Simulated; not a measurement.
Take LaAs in the rock salt structure (space group Fm-3m, No. 225; a model cell) as the base.

```yaml
crystal:
  lattice:
    - [0.00000, 3.10052, 3.10052]
    - [3.10052, 0.00000, 3.10052]
    - [3.10052, 3.10052, 0.00000]
  atoms:
    - { symbol: As, position: [0.00000, 0.00000, 0.00000] }
    - { symbol: La, position: [0.50000, 0.50000, 0.50000] }
```

The values are results of DFT with r2SCAN, PAW potentials and a 500 eV plane-wave cutoff, no spin-orbit coupling, not measurements.

For the base:

| Item | Value |
|---|---|
| Band gap | 0.08 eV |
| Lattice parameter a | 6.201 Å |

The change: cell and atoms relaxed at a pressure of 9 GPa.

Q: What happens to the band gap?

A: The band gap changes from 0.08 eV to zero.

Q: Estimate the effect on the lattice parameter a.

A: The lattice parameter a falls by 0.213 Å (6.201 Å → 5.988 Å).

Load acts through the strain it causes; cell and atoms are relaxed under it. No phonon test of stability was made. Competing high-pressure phases were not computed. The final runs are not spin-polarised. The zero or small gap of LaAs can change with the level of theory.
